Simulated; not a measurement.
Li2O2 (P6₃/mmc, No. 194, 8 atoms in the cell; start mp-558312), treated with r²SCAN-D4 (plane waves, PAW).

Settings: plane-wave cutoff 500 eV, 18×18×6 k mesh (along the axes of the cell as run), gaussian smearing 0.02 eV, scalar-relativistic PAW data made under PBE.

Cell (relaxed at this level):

```yaml
crystal:
  lattice:
    - [3.26209, 0.00000, 0.00000]
    - [-1.63105, 2.82505, 0.00000]
    - [0.00000, 0.00000, 7.75442]
  atoms:
    - { symbol: Li, position: [0.33333, 0.66667, 0.89745] }
    - { symbol: Li, position: [0.66667, 0.33333, 0.10255] }
    - { symbol: Li, position: [0.66667, 0.33333, 0.39745] }
    - { symbol: Li, position: [0.33333, 0.66667, 0.60255] }
    - { symbol: O, position: [0.33333, 0.66667, 0.15331] }
    - { symbol: O, position: [0.66667, 0.33333, 0.84669] }
    - { symbol: O, position: [0.66667, 0.33333, 0.65331] }
    - { symbol: O, position: [0.33333, 0.66667, 0.34669] }
```

### Question
What does this level give for the band gap?

### Answer

- band gap: 2.45 eV (on the SCF k mesh)

Note: the relaxation could not lower the start's symmetry, so the cell can be a saddle point above a distorted one.

A start named mp-… is a Materials Project structure, which need not be a measured phase.
